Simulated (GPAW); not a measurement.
Band structure of a (100) slab of Ca (cut from a parent of space group no. 225; 4 atoms in the cell).

```
CELL_PARAMETERS angstrom
      3.94341     0.00000     0.00000
     -3.94341     3.94341     0.00000
      0.00000     0.00000    24.36530
ATOMIC_POSITIONS crystal
  Ca 0.98358 0.99994 0.44516
  Ca 0.01025 0.50275 0.32725
  Ca 0.00630 0.00273 0.67052
  Ca 0.99987 0.49457 0.55707
```

Level of theory: PBE, GPAW PAW datasets PBE (gpaw-data 1.0.1) (plane waves; GPAW 25.7.0).

Settings: mode = pw; ecut = 550 eV; xc = PBE; kpts = 6 4 1; mesh shift (steps) = 0 0 0; occupations.name = fermi-dirac; occupations.width = 0.1 eV; nbands = -12; convergence.density = 1e-05 e/electron; convergence.energy = 1e-05 eV/electron; symmetry.symmorphic = false; symmetry.tolerance = 0.0005; maxiter = 120; bandpath_npoints = 40.

The starting cell comes from a database of computed structures (which also holds hypothetical and non-ambient phases and stackings), without a prior relaxation at this level. The slab is cut from that crystal, and its faces are unrelaxed. Its atoms were displaced at random.

Levels in eV from the Fermi level, bands 17 to 24:
| point | 17 | 18 | 19 | 20 | 21 | 22 | 23 | 24 |
|---|---|---|---|---|---|---|---|---|
| M | -0.28 | -0.28 | 0.08 | 0.08 | 0.54 | 0.54 | 0.57 | 0.57 |
| Γ | -3.79 | -3.14 | -2.17 | -1.07 | 0.38 | 0.55 | 0.61 | 0.83 |
| X | -1.40 | -1.39 | -0.99 | -0.98 | 0.00 | 0.02 | 0.59 | 0.60 |

Bands cross the Fermi level along this path, so the cell is metallic at this level.
